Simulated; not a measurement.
Starting geometry of a relaxation of a model of amorphous Sb₂₄O₃₆, as a machine-learned potential (CHGNet) and a short ab initio anneal left it, thermal displacements included (the thermostat lags, so the frame can be far hotter than the set 300 K). It is a model cell: composition and starting density were chosen by hand, and all elements were melted together.

```xyz
60
Lattice="10.1036 0.0000 0.0000 0.0000 10.1036 0.0000 0.0000 0.0000 10.1036" Properties=species:S:1:pos:R:3 pbc="T T T"
Sb    10.0436     7.8680     6.6511
Sb     0.2672     9.9877     3.4452
Sb     8.4057     5.5886     3.9659
Sb     3.7517     7.1501     8.9001
Sb     6.6943     4.2227     9.5129
Sb     3.5680     2.2883     2.9205
Sb     4.0762     9.1999     2.3767
Sb     6.5621     3.3132     5.8774
Sb     1.6848     5.1897     4.3207
Sb     2.0872     0.1588     9.6734
Sb     7.1483     2.2158     2.3266
Sb     6.3772     6.6586     6.4845
Sb     0.0239     4.5953     8.3655
Sb     7.0887     9.5468     4.4189
Sb     3.8737     0.9826     5.8958
Sb     8.9264     0.6135     8.2405
Sb    10.0699     2.5430     5.5666
Sb     0.7288     3.2237     1.0699
Sb     5.9924     9.8633     8.2271
Sb     3.4196     7.7645     5.4076
Sb     4.9924     5.7117     2.3126
Sb     3.6943     3.2348     8.5217
Sb     1.2733     7.0814     1.0946
Sb     7.7855     8.1574     1.1784
O      1.5334     4.6879     9.8560
O      2.2851     2.1733     0.5386
O      7.0716     6.6290     2.1569
O      8.9920     4.1560     5.4186
O      9.4293     7.0896     0.7614
O      5.5358     8.0332     8.7144
O      7.7423     9.3173     7.4305
O      1.5320     8.8367     2.3318
O      1.1874     6.5444     5.8741
O      3.9368     9.7084     0.4279
O      5.8306     0.6571     5.3684
O      6.3103     4.6842     7.4569
O      4.1000     6.5695     6.9070
O      8.0521     1.2740     3.8770
O      5.4852     7.8285     4.9802
O      3.9988     7.2939     1.7169
O      4.6974     2.7494     6.6467
O      8.4796     6.9019     6.0514
O      5.5133     2.7825     3.4552
O      7.3229     0.9969     9.2333
O      8.6743     1.9146     6.8175
O      0.0555     9.3414     5.3259
O      2.9077     4.1389     2.5918
O      5.2081     5.3338     0.3374
O      1.0021     3.4430     7.0501
O      9.6476     3.0238     9.5077
O      8.1307     3.9034     2.7139
O      6.2870     9.6599     2.3686
O      8.7955     9.1029     2.6132
O      0.8143     6.1580     2.8812
O      5.2641     2.7603     9.4976
O      2.9689     1.2752     8.3684
O      2.8204     8.7499     8.3792
O      6.5869     5.2168     4.9680
O      2.8178     2.1315     4.6748
O      3.2638     6.2101     4.1794
```

Method: PBE-D3(BJ), scalar-relativistic without spin-orbit coupling (plane waves to 420 eV, PAW). Sampling: the zone centre alone; Fermi-Dirac width 0.02 eV; no spin polarisation. The cell may change its volume and shape.

Neighbours within Sb-Sb 3.25 Å, Sb-O 2.76 Å, O-O 1.58 Å count as bonded. Two cations that share two anions don't count as bonded, nor two that share one unless they lie closer than Sb-Sb 2.97 Å.

### Question
What does the relaxation do?

### Answer
The energy falls by 95 meV/atom in 22 steps, and the largest force component goes from 2.59 to 0.030 eV/Å. The run converged. The volume changes by +1.5 %, to 1047.2 Å³ (the energy change holds a step of up to some meV/atom where a fresh plane-wave basis is taken at the new cell). Stress components of up to 0.1 GPa stay. Mean coordination at one set of cut-offs (metal atoms count anions alone where O, N, F or Cl are present): Sb 3.92 to 3.92, O 2.61 to 2.61.

### Question
How do the atoms move (Å, apart from the cell's own change and a common shift)?

### Answer

| atom | dx | dy | dz |
|---|---|---|---|
| O59 | 0.46 | -0.67 | -1.27 |
| O41 | -1.00 | 0.22 | -0.55 |
| Sb6 | 0.43 | 0.33 | -0.97 |
| Sb13 | -0.50 | -0.60 | 0.29 |
| O25 | -0.73 | -0.08 | 0.38 |
| O50 | 0.07 | -0.67 | 0.33 |
| Sb22 | -0.55 | 0.02 | -0.44 |
| O43 | 0.52 | 0.37 | 0.11 |
| Sb15 | -0.44 | 0.12 | -0.42 |
| O55 | -0.33 | -0.02 | -0.52 |
| O38 | 0.34 | 0.33 | 0.26 |
| O35 | -0.50 | 0.02 | 0.19 |
| O40 | 0.44 | 0.18 | -0.20 |
| O33 | 0.43 | 0.28 | 0.05 |
| Sb9 | 0.46 | -0.21 | -0.07 |
| O34 | -0.01 | 0.45 | 0.22 |
| O52 | -0.32 | 0.07 | 0.36 |
| Sb14 | -0.33 | 0.09 | 0.31 |
| Sb5 | -0.28 | -0.35 | -0.04 |
| O31 | -0.37 | 0.25 | -0.01 |
| O44 | -0.14 | -0.14 | 0.40 |
| O30 | 0.12 | 0.16 | 0.37 |
| Sb19 | -0.27 | 0.22 | 0.22 |
| O51 | 0.27 | 0.16 | -0.26 |
| O56 | -0.22 | 0.06 | -0.34 |
| O53 | -0.05 | -0.30 | 0.26 |
| O46 | 0.38 | 0.02 | -0.13 |
| O28 | -0.35 | -0.17 | 0.04 |
| Sb16 | -0.17 | -0.12 | 0.32 |
| O45 | -0.05 | 0.06 | 0.37 |
| O54 | 0.01 | -0.37 | 0.05 |
| Sb11 | 0.30 | 0.14 | 0.16 |
| Sb18 | 0.03 | -0.15 | 0.33 |
| Sb12 | 0.29 | 0.11 | 0.17 |
| O32 | -0.12 | -0.31 | -0.08 |
| O42 | 0.27 | 0.09 | -0.18 |
| Sb23 | -0.15 | -0.28 | 0.07 |
| Sb21 | 0.28 | 0.14 | -0.04 |
| O39 | 0.25 | 0.13 | 0.14 |
| O49 | -0.19 | 0.06 | 0.24 |
| O60 | 0.28 | 0.12 | -0.03 |
| Sb4 | 0.24 | 0.00 | 0.18 |
| Sb2 | 0.02 | -0.18 | -0.24 |
| Sb17 | -0.26 | -0.12 | 0.03 |
| O37 | 0.27 | 0.04 | 0.11 |
| Sb1 | 0.24 | 0.09 | -0.05 |
| Sb8 | 0.01 | 0.19 | -0.16 |
| O48 | 0.20 | -0.01 | -0.13 |
| O36 | 0.16 | 0.04 | 0.15 |
| Sb10 | 0.17 | -0.04 | -0.13 |
| O58 | 0.03 | 0.20 | 0.03 |
| O27 | 0.03 | 0.06 | 0.18 |
| Sb20 | 0.03 | -0.03 | 0.19 |
| O29 | -0.05 | -0.02 | -0.17 |
| Sb3 | 0.12 | -0.02 | -0.10 |
| O26 | 0.09 | 0.08 | 0.06 |
| O47 | -0.01 | 0.03 | -0.11 |
| Sb7 | 0.02 | -0.01 | 0.10 |
| O57 | 0.07 | -0.05 | 0.02 |
| Sb24 | 0.06 | -0.04 | -0.01 |
